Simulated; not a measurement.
**What As on a N site does to BN**

Take a 28-atom supercell of BN in the h-BN type structure (space group P6_3/mmc, No. 194; a = 2.500 Å, c = 6.413 Å; layered, stacked along the Cartesian z axis) at its relaxed geometry as the base.

Now apply this change: one N atom is replaced by As, atoms relaxed at fixed cell, starting from a slightly rattled geometry.

All numbers come from PBEsol-D3(BJ), scalar-relativistic without spin-orbit coupling, earlier PAW set. Settings: 5×4×4 k-points, 0.01 eV Fermi–Dirac smearing.

The pressure goes from zero to 9.4 GPa and the gap of the supercell decreases by 1.13 eV, from 4.07 eV to 2.94 eV. The total moment of the cell comes out as 0.0 μB and the shift of the substituted atom off its lattice site comes out as 0.93 Å.

In so small a cell the defect repeats every few ångströms: this is an ordered compound, not a dilute defect. The defect cell was run with spin polarisation and ends non-magnetic: As has as many valence electrons as the N it replaces.
